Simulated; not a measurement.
Terminations of the (11-21) face of MoP against the chemical potential of P. Δμ(P) runs from -1.37 eV (Mo-rich) to 0 (P-rich), a span set by the bulk's formation energy; reservoirs: bcc Mo, black phosphorus. Values are surface energies in J/m², without vibrational terms. Labels give the top and bottom planes; other terminations than these are not in the comparison.

Calculation: PBE (plane waves to 420 eV, PAW).

Terminations: P / P (excess 1 P); Mo / Mo (excess 1 Mo).

**Question.** Which termination is lowest at each limit, and at what surface energy?

**Answer.** Mo-rich: P / P (excess 1 P), 2.14 J/m²; P-rich: P / P (excess 1 P), 1.59 J/m².
